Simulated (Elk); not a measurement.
Input and output of a self-consistent single point for PbTe (I4mm, 2 atoms in the cell) (Elk).

Computed with Elk with PBE, all-electron FP-LAPW, Elk's shipped species files, default APW+lo basis.

The change in words: lattice scaled by 0.98; gmaxvr: default → 9 1/bohr. Reference geometry:
```
CELL_PARAMETERS angstrom
      0.00000     3.22031     3.22031
      3.22031     0.00000     3.22031
      3.22031     3.22031     0.00000
ATOMIC_POSITIONS crystal
  Te 0.50776 0.50776 0.49224
  Pb 0.00000 0.00000 0.00000
```

Reference input (self-consistent single point, DFT, PBE, all-electron FP-LAPW, Elk's shipped species files, default APW+lo basis): xctype = 20; rgkmax = 7; stype = 3; swidth = 0.00183747 Ha; ngridk = 3 3 3. This run's input differs from it in these lines:

```diff
@@ -9,2 +9,5 @@
 
+gmaxvr
+  9.0
+
 stype
@@ -16,5 +19,5 @@
 avec
-    0.0000000000    6.0855039364    6.0855039364
-    6.0855039364    0.0000000000    6.0855039364
-    6.0855039364    6.0855039364    0.0000000000
+    0.0000000000    5.9637942356    5.9637942356
+    5.9637942356    0.0000000000    5.9637942356
+    5.9637942356    5.9637942356    0.0000000000
```

Log, with long lists cut:

```
│ Self-consistent loop started │
│ Loop number : 1 │
 total energy                :     -27736.8380492
│ Loop number : 2 │
 total energy                :     -27736.8128239
RMS change in Kohn-Sham potential (target) :   0.1726361240     (  0.1000000000E-05)
Absolute change in total energy (target)   :   0.2522530273E-01 (  0.1000000000E-03)
│ Loop number : 3 │
 total energy                :     -27735.9940791
RMS change in Kohn-Sham potential (target) :   0.1586734342     (  0.1000000000E-05)
Absolute change in total energy (target)   :   0.8250511188     (  0.1000000000E-03)
│ Loop number : 4 │
   [... lines left out ...]
Absolute change in total energy (target)   :   0.6639607891E-03 (  0.1000000000E-03)
│ Loop number : 14 │
 total energy                :     -27725.8242250
RMS change in Kohn-Sham potential (target) :   0.1761059547E-06 (  0.1000000000E-05)
Absolute change in total energy (target)   :   0.1788316076E-03 (  0.1000000000E-03)
│ Loop number : 15 │
 total energy                :     -27725.8242231
RMS change in Kohn-Sham potential (target) :   0.4224817869E-07 (  0.1000000000E-05)
Absolute change in total energy (target)   :   0.4664679363E-04 (  0.1000000000E-03)
Convergence targets achieved

│ Loop number : 16 │

Energies :
 Fermi                       :     0.223989769397
 total energy                :     -27725.8242229

Density of states at Fermi energy :   0.1012746522E-04
 (states/Hartree/unit cell)

Estimated indirect band gap :   0.6604254783E-01
 from k-point      2 to k-point      3
Estimated direct band gap   :   0.6604254783E-01
 at k-point      2

Charges :
 core                        :    104.0000000
 valence                     :    30.00000000
 interstitial                :    3.708760792
 muffin-tins (core leakage)
  species :    1 (Te)
   atom    1                 :    49.99607589     (  0.4040267038E-03)
  species :    2 (Pb)
   atom    1                 :    80.29516332     (  0.1196145059E-02)
 total in muffin-tins        :    130.2912392
 total calculated charge     :    133.9955906
 total charge                :    134.0000000
 error                       :   0.4409394982E-02

│ Self-consistent loop stopped │
```

The run converged in 16 iterations. The count includes the last loop, which Elk runs after its targets are met. Against the reference run the free energy goes up by 43.0 meV/atom and the gap on the mesh goes from 1.837 to 1.797 eV. The 3×3×3 mesh misses the L point, where PbTe has its band edges, so both gaps are far too large and their change isn't that of the true gap. The energy change mixes the compression with the effect of the lower gmaxvr.

The starting cell has typed, rounded lattice constants, without a prior relaxation at this level. Its lattice was rescaled by up to half a per cent. One atom was moved a little off its site on purpose. For this run, on top of that: lattice scaled by 0.98. Spin-orbit coupling is off. Values depend on the basis (sphere radii, cutoffs, local orbitals), which need not be converged.
